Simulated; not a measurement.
AlAs under load (space group Imm2), PBEsol with spin-orbit coupling, rigid bands. Condition of this run: uniaxial stress along [110] of 1 GPa (compression positive) (the target of the relaxation). Band gap 1.19 eV, N_c = 1.28e19 cm⁻³ and N_v = 1.16e19 cm⁻³ at 300 K, conductivity masses along y (a = (-0.01, 2.82, 2.85) Å; b = (2.82, -0.01, 2.85) Å; c = (2.81, 2.81, 0.00) Å) of 0.365 mₑ (electrons) and 0.458 mₑ (holes). Take k_BT = 0.02585 eV.

Problem. What built-in voltage has an abrupt junction with N_A = 1e17 and N_D = 1e17 cm⁻³, all dopants ionised?

Solution. V_bi = E_g/e − (k_BT/e) ln(N_c N_v/(N_A N_D)) = 1.19 − 0.02585 × 9.61 = 0.94 V, for the computed gap.

Problem. What thermal injection velocity √(2k_BT/πm) limits a ballistic channel along the direction named?

Solution. 8.91e6 cm/s for electrons and 7.95e6 cm/s for holes, a ratio of √(m_h/m_e) = 1.12, for dilute carriers.

Problem. Find the intrinsic carrier density and the intrinsic Fermi level.

Solution. n_i = √(N_c N_v) exp(−E_g/2k_BT) = 1.22e19 × exp(−23.02) = 1.2e9 cm⁻³. The level lies (k_BT/2) ln(N_v/N_c) = -1 meV from mid-gap (positive towards the conduction band). Each 0.1 eV added to the gap lowers n_i by a factor of 6.9.

Rigid bands with the computed gap; masses take one relaxation time for all states.
